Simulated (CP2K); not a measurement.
A working CP2K input for a (100) slab of ScAl3 (cut from a parent of space group no. 221; 8 atoms in the cell) (DFT revPBE, GPW, DZVP-MOLOPT-SR-GTH basis, GTH-PBE potentials (GTH_POTENTIALS)):

```
&GLOBAL
  PROJECT scf
  RUN_TYPE ENERGY_FORCE
  PRINT_LEVEL LOW
&END GLOBAL
&FORCE_EVAL
  METHOD Quickstep
  STRESS_TENSOR ANALYTICAL
  &DFT
    BASIS_SET_FILE_NAME BASIS_MOLOPT
    POTENTIAL_FILE_NAME GTH_POTENTIALS
    &QS
      METHOD GPW
      EPS_DEFAULT 1E-10
    &END QS
    &MGRID
      CUTOFF 600
      REL_CUTOFF 60
      NGRIDS 5
    &END MGRID
    &SCF
      SCF_GUESS ATOMIC
      EPS_SCF 1E-7
      MAX_SCF 100
      ADDED_MOS 8
      &DIAGONALIZATION
        ALGORITHM STANDARD
      &END DIAGONALIZATION
      &MIXING
        METHOD BROYDEN_MIXING
        ALPHA 0.3
        NBUFFER 12
        BETA 1
      &END MIXING
      &SMEAR ON
        METHOD MARZARI_VANDERBILT
        SIGMA [eV] 0.136
      &END SMEAR
    &END SCF
    &KPOINTS
      SCHEME MONKHORST-PACK 7 7 1
    &END KPOINTS
    &XC
      &XC_FUNCTIONAL
        &PBE
          PARAMETRIZATION REVPBE
        &END PBE
      &END XC_FUNCTIONAL
    &END XC
    &PRINT
      &MO
        EIGENVALUES T
        OCCUPATION_NUMBERS T
        NDIGITS 8
        FILENAME mo
        &EACH
          QS_SCF 0
        &END EACH
        ADD_LAST NUMERIC
      &END MO
      &MULLIKEN OFF
      &END MULLIKEN
    &END PRINT
  &END DFT
  &SUBSYS
    &CELL
      ABC 4.08781000 4.08781000 20.13170000
      ALPHA_BETA_GAMMA 90.00000000 90.00000000 90.00000000
      PERIODIC XYZ
    &END CELL
    &COORD
      SCALED
      Sc      -0.00207900    -0.00003400     0.44859600
      Sc      -0.00787800     0.00358000     0.65085000
      Al       0.00049800     0.49304500     0.34556400
      Al       0.48208600     0.48136800     0.44794100
      Al       0.49746300     0.02046900     0.34996800
      Al       0.01580900     0.50302600     0.55149000
      Al       0.49883900     0.49271300     0.65557300
      Al       0.51526300     0.00583300     0.55001700
    &END COORD
    &KIND Sc
      BASIS_SET DZVP-MOLOPT-SR-GTH-q11
      POTENTIAL GTH-PBE-q11
    &END KIND
    &KIND Al
      BASIS_SET DZVP-MOLOPT-SR-GTH-q3
      POTENTIAL GTH-PBE-q3
    &END KIND
  &END SUBSYS
  &PRINT
    &FORCES ON
    &END FORCES
    &STRESS_TENSOR ON
    &END STRESS_TENSOR
  &END PRINT
&END FORCE_EVAL
```

The run converged in 37 iterations: free energy E − TS -2880.1356 eV; Fermi level (on the code's own zero) 0.90 eV; pressure averaged over the cell with its vacuum -0.24 GPa; largest force (vector length) 0.768 eV/Å. Each of these slips is then made, one at a time:

(1)
```diff
+    &POISSON
+      PERIODIC NONE
+      POISSON_SOLVER MT
+    &END POISSON
```

(2)
```diff
-      CUTOFF 600
+      CUTOF 600
```

Problem. Predict the outcome of each change.

Solution. 
(1) A Poisson solver that does not fit the cell's periodicity. The run converged in 36 iterations without an error; against the sound input the free energy goes down by 7.06 eV/atom and the largest force goes from 0.768 to 10.38 eV/Å. The full log also holds: “WARNING in pw_env_methods.F:755 :: The selected periodicities in the  sections &CELL and &POISSON do not match”.

(2) A keyword that the program does not know. The program stopped before any SCF iteration, with the message: found an unknown keyword CUTOF in section MGRID input/input_parsing.F:253.

The starting cell comes from a database of computed structures (which also holds hypothetical and non-ambient phases and stackings), without a prior relaxation at this level. The slab is cut from that crystal, and its faces are unrelaxed. Its atoms were displaced at random. The two faces of this cut differ, and no dipole correction was used. Values carry the incompleteness of an atom-centred basis. The potentials were made for another functional than the one used.

Left out of this page: 3 runs of the series outside the window shown, repeating another row's setting, or not comparable.
